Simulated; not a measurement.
KBr: energy against strain

KBr (rock salt, Fm-3m, 37.688 Å³/atom at rest) under an equal strain ε in the (001) plane with the normal axis free, as in a coherent film. PBE in a plane-wave DFT program (PAW, default set), 420 eV, 9×9×9 Γ-centred mesh, Fermi-Dirac smearing 0.05 eV; ions are relaxed within the symmetry of each cell.

Here s stands for strain and y for E less E0.

| strain (%) | E less E0 (meV/atom) |
|---|---|
| -1.50 | 1.91 |
| -1.00 | 0.83 |
| -0.50 | 0.20 |
| 0.00 | 0.00 |
| 0.50 | 0.19 |
| 1.00 | 0.75 |
| 1.50 | 1.66 |
| 3.00 | ? |

Q: Using a parabola, estimate the missing y at s = 3.00 from the other rows, showing the fit.

A: Least squares gives y = -0.003 - 0.0657·s + 0.7943·s². Residuals (row less fit): 0.027, -0.027, -0.028, 0.003, 0.027, 0.024, -0.026; standard error 0.033 (degrees of freedom: 4). Twice the quadratic coefficient over the volume, 2 × 0.7943 meV × 10⁴ × 0.1602 / 37.688 Å³, is twice the biaxial elastic modulus of this plane = 68 ± 1.2 GPa. At the withheld row, y = -0.003 - 0.0657 × 3.0 + 0.7943 × 3.0² = 6.949 meV/atom. The calculation gives 6.22 meV/atom, 0.729 meV/atom below the prediction (11.7 % of the range of y in the table). The row lies outside the fitted rows, so this is an extrapolation. From the scatter of the fitted rows alone, a prediction at this place has a standard error of 0.125 meV/atom, so the miss is 5.8 times that.

One order more, fitted to all 13 runs of the series, follows each within 0.01, so the miss is the next term of a smooth law. Rows are the converged runs of the series near zero and its far end; series whose fitted rows scatter by over a few per cent of the range, as at a crossing or softening among them, aren't shown in this form. Most that stay on the fit to the last digits aren't either.
